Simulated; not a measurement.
Here is the system:

```yaml
crystal:
  lattice:
    - [2.78536, 0.00000, 0.00000]
    - [1.39268, 2.41219, 0.00000]
    - [1.39268, -0.80406, 2.31574]
  atoms:
    - { symbol: Pt, position: [0.00000, 0.00000, 0.00000] }
```

No spin polarisation.

Computed with an electronic-structure code, PBE, PAW, cutoff 420 eV, no spin-orbit coupling. Settings: 28×28×28 k-points, 0.1 eV Fermi–Dirac smearing.

**Question.** Predict the band gap and in-plane stress.

**Answer.** 
* **Band gap**: zero
* **Mean in-plane stress (compression positive)**: +2.7 GPa

The cells carry an imposed strain or load. Whether these cells are dynamically stable was not tested. The final runs are not spin-polarised. The cell was made from Pt in the fcc (Cu type) structure (space group Fm-3m, No. 225) by this change: biaxial strain −0.83 %, plane normal [111], relaxed out of plane.
